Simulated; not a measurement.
Band gap of SrLaAlO4 (I4mm, No. 107, 7 atoms in the cell; start mp-1218184) at several levels of theory

No measured value is used here.

| level (code) | value (eV) | cell (Å³/atom) |
|---|---|---|
| LDA | 2.94 | 12.14 |
| PBEsol | 3.01 | 12.49 |
| PBEsol+SOC | 2.98 (indirect) | 12.49 |
| r²SCAN | 3.53 | 12.67 |
| r²SCAN+SOC | 3.53 (indirect) | 12.49 |
| dielectric-dependent PBEsol hybrid | 5.04 | 12.49 |
| HSE06 | 4.58 | 12.49 |
| HSE06+SOC | 4.55 (indirect) | 12.49 |
| PBE0 | 5.32 | 12.49 |

Computed values are for a static lattice. Levels without +SOC have no spin–orbit coupling; where heavier elements are present it shifts gaps, mostly down, and can invert bands.  The dielectric-dependent PBEsol hybrid took an exact-exchange fraction of 0.229 (1/ε∞ as computed). Values are at the PBEsol cell; LDA at the level's own equilibrium cell; PBEsol at the level's own relaxed cell; r²SCAN at the level's own relaxed cell, so its difference from r²SCAN+SOC mixes the change of cell with the spin–orbit shift. Cutoffs and k meshes differ between the levels. The program's density-functional and Hartree–Fock values are scalar-relativistic unless marked +SOC, with PAW data made under PBE.

The cell is an ordered model: Sr and La sit on separate sites, which makes it polar (I4mm). In the real crystal they share one site at random (I4/mmm on average), so its gap can differ from these. The start is a Materials Project structure.

The program is a code for electronic structure.
